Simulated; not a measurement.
Rock-salt LaN was calculated with PBE0 (PAW).

Settings: plane-wave cutoff 460 eV, 8×8×8 k mesh, Fermi–Dirac smearing 0.01 eV, scalar-relativistic PAW data made under PBE.

A third-order Birch–Murnaghan fit to the energies gives V0 = 18.497 Å³/atom, B0 = 136 GPa, B′ = 4.3.

```csv
V (Å³/atom),P (GPa)
17.574,___
18.197,___
18.499,-0.01
18.962,___
19.424,-5.97
```

Task: Estimate the withheld pressures from this fit; the answers are the runs' own values.

Result: 
- 17.574, P (GPa): 7.75
- 18.197, P (GPa): 2.30
- 18.962, P (GPa): -3.19

The formula P = (3/2) B0 (x^(7/3) − x^(5/3)) [1 + (3/4)(B′ − 4)(x^(2/3) − 1)] with x = V0/V meets the computed pressures within 0.03 GPa when these rounded values are put in.

Spin–orbit coupling is not included.

The result took about 13 core-minutes (a rough figure).

The program is a code for electronic structure.
